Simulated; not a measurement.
Base system: BN (space group P6_3/mmc, No. 194; a = 2.5064 Å, c = 6.6147 Å; layered, stacked along the Cartesian z axis). Axes: x lies along a and z along c of the hexagonal cell.

The values are results of PBE-D3(BJ), PAW, 420 eV (spin-orbit coupling left out), not measurements.

Strains are applied to the cell and any free atomic positions relax; under biaxial strain the out-of-plane vector relaxes too.

One change was made to it. Results:

| quantity | base | after |
|---|---|---|
| band gap | 4.24 eV | 4.08 eV |
| gap character | indirect, k = (0.267, 1/3, 0) in the run's primitive reciprocal basis → M | indirect, same k-point as in the base → M |
| pressure (mean of the normal stresses, compression positive) | 0.00 GPa | -18.60 GPa |
| volume per atom | 9.00 Å³ | 9.57 Å³ |

**Question.** Which of these changes matches the shifts?
A. biaxial strain +1.20 %, plane normal [001], relaxed out of plane
B. biaxial strain +3.00 %, plane normal [001], relaxed out of plane
C. biaxial strain +1.80 %, plane normal [001], relaxed out of plane
D. biaxial strain +0.60 %, plane normal [001], relaxed out of plane
E. biaxial strain +2.40 %, plane normal [001], relaxed out of plane

**Answer.** B, biaxial strain +3.00 %, plane normal [001], relaxed out of plane. For comparison, the pressure in the other runs: biaxial strain +2.40 %, plane normal [001], relaxed out of plane gives -15.32 GPa; biaxial strain +0.60 %, plane normal [001], relaxed out of plane gives -4.19 GPa; biaxial strain +1.20 %, plane normal [001], relaxed out of plane gives -8.13 GPa; biaxial strain +1.80 %, plane normal [001], relaxed out of plane gives -11.84 GPa.

Whether these cells are dynamically stable was not tested.
